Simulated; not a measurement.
Substrate model: Si(100) surface of dimers buckled in the p(2x2) pattern, one row of 4 dimers, 5 layers, bottom layer H-capped and fixed; cell 7.7 x 15.3 Å; about 6 Å thick over the host's atoms, 24 atoms held; the lower dihydride is canted and the layers over it are shifted sideways by a few tenths of an Å, alike in all states. Computed with PBE-D3(BJ) (plane waves to 420 eV, PAW). Sampling: 2x1x1 k points. The slab states were run without spin polarisation. Results hold for this slab, coverage and mesh. Barriers come from a climbing-image nudged elastic band between relaxed ends, or a saddle search from its top (force threshold 0.05 eV/Å), without zero-point or thermal terms. The saddle order is not shown. The ends were relaxed from one prepared geometry each.

Elementary step: SiH2Cl2 dissociates at its Si-Cl bond, Cl on Si and Si on Si (intradimer). Bonds to break: Si(b0)-Cl(b1). Bonds to form or keep: Si(28)-Si(b0), Si(30)-Cl(b1).

Relaxed start, atoms near the reaction:

| atom | x (Å) | y (Å) | z (Å) |
|---|---|---|---|
| Si(1) | 1.962 | 4.487 | 7.170 |
| Si(3) | 4.200 | 4.518 | 7.900 |
| Si(5) | 1.074 | 6.522 | 6.431 |
| Si(7) | 4.685 | 6.299 | 6.379 |
| Si(9) | 2.875 | 6.273 | 4.878 |
| Si(11) | 6.727 | 6.383 | 5.159 |
| Si(28) | 1.562 | 8.303 | 7.955 |
| Si(29) | 1.933 | 12.139 | 7.157 |
| Si(30) | 3.822 | 8.322 | 7.213 |
| Si(31) | 4.161 | 12.175 | 7.870 |
| Si(32) | 1.059 | 10.088 | 6.437 |
| Si(34) | 4.685 | 10.355 | 6.425 |
| Si(36) | 2.866 | 10.102 | 4.899 |
| Si(38) | 6.708 | 10.210 | 5.170 |
| Si(40) | 2.866 | 8.182 | 3.562 |
| Si(b0) | 5.467 | 9.696 | 10.626 |
| Cl(b1) | 5.488 | 7.815 | 9.750 |
| Cl(b2) | 7.035 | 10.811 | 9.915 |
| H(b3) | 5.663 | 9.488 | 12.082 |
| H(b4) | 4.187 | 10.346 | 10.256 |

**Question.** Predict the barrier and the reaction energy of this step.

**Answer.** Barrier 0.28 eV forward and 1.97 eV back, reaction energy -1.69 eV (the top comes from a saddle search started at the highest image of an unfinished band).

**Question.** How long are the bonds that change, at the top of the path?

**Answer.** 
| pair | start (Å) | top (Å) | end (Å) |
|---|---|---|---|
| Si(28)-Si(b0) | 4.82 | 2.85 | 2.35 |
| Si(30)-Cl(b1) | 3.08 | 3.09 | 2.10 |
| Si(b0)-Cl(b1) | 2.08 | 2.15 | 3.86 |
